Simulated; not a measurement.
**Energy of MoGe (space group No. 194) less that of MoGe (space group No. 198), by level of theory**

Both crystals are hypothetical, built on known structure types: NiAs (No. 194) and FeSi (No. 198). No measured value is used here.

```tsv
level (code)	value (meV/atom)
PBE	?
PBEsol	69
PBE-D3(BJ)	74
```

Question: Complete the blanks.

Answer: 
- PBE, value (meV/atom): 58

Each level is taken at its own relaxed cell. The program's density-functional and Hartree–Fock values are scalar-relativistic unless marked +SOC, with PAW data made under PBE.
